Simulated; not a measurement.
The parent structure is PbO (space group P4/nmm, No. 129; a = 3.970 Å, c = 4.705 Å). Axes: x, y, z lie along a, b, c of the conventional cell.

All numbers come from PBEsol-D3(BJ) (PAW, spin-orbit coupling left out).

Now apply this change: uniaxial strain ε_xx = −0.60 %, all other strain components held at zero, atoms relaxed at fixed cell.

Problem. Predict the stress tensor and what it implies for the stiffness.

Solution. Stress of the strained cell less that of the base (GPa, compression positive):
```
   0.50    0.00    0.00
   0.00    0.49    0.00
   0.00    0.00    0.16
```

Then −Δσ_ii/ε with ε = -0.0060 gives relaxed-ion elastic constants: C11 ≈ 83 GPa and C12 ≈ 81 GPa.

Stability against distortions was not tested.
